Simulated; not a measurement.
Consider a (001) superlattice of 1 double layers of BeTe and 17 of ZnSe (both in the zinc blende type), in-plane lattice that of BeTe; the cell holds Be1Te1Zn17Se17; its two interfaces are unlike, and offsets are their mean.

Computed with PBE (plane waves to 420 eV, PAW). Spin–orbit coupling is left out; with elements this heavy it can move edges by tenths of an eV. Its k-point mesh 6×6×1, Fermi–Dirac width 0.01 eV.

**Question.** Predict its period and gap.

**Answer.** 
```
Quantity                                                                                Result
-----------------------------------------------------------------------  ---------------------
period                                                                                 52.21 Å
in-plane lattice vector                                                                4.005 Å
strain of bulk ZnSe held on this lattice, in plane and along the normal  -1.20 %, then +1.34 %
PBE gap of the superlattice over the mesh and listed points off it                     0.92 eV
```
